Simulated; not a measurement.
Effect of non-magnetic on NiO

Base system: NiO in the rock salt structure (space group Fm-3m, No. 225; a = 4.117 Å; ferromagnetic, 1.27 μB per formula unit).

It is then changed as follows: spin polarisation is switched off and the cell is relaxed again.

Calculations: PBEsol (plane waves to 420 eV, PAW, no spin-orbit coupling), earlier PAW set. Γ-centred 19×19×19 mesh, Fermi–Dirac width 0.05 eV.

* **Volume per atom**: 8.58 Å³ (base 8.72 Å³)
* **Lattice parameter a**: 4.094 Å (base 4.117 Å)
* **Space group (of the atoms, moments ignored)**: Fm-3m (No. 225) (base Fm-3m (No. 225))
* **Shortest interatomic distance**: 2.047 Å (base 2.059 Å)
* **Energy relative to the base (σ→0)**: +0.01 eV/atom (to 0.01 eV only)
* **Band gap**: zero (base zero)

Cost of the whole job for the changed cell (relaxation, final SCF and bands): roughly 40 core-seconds.

Other magnetic orders, which the real material may have, were not ruled out. Whether these cells are dynamically stable was not tested. No Hubbard U is applied, and correlation can decide whether such a compound is a metal. Spin-polarised in the final run: base; the other runs are not. In its common phase, real NiO is an antiferromagnetic insulator at low temperature.

The program is an electronic-structure code.
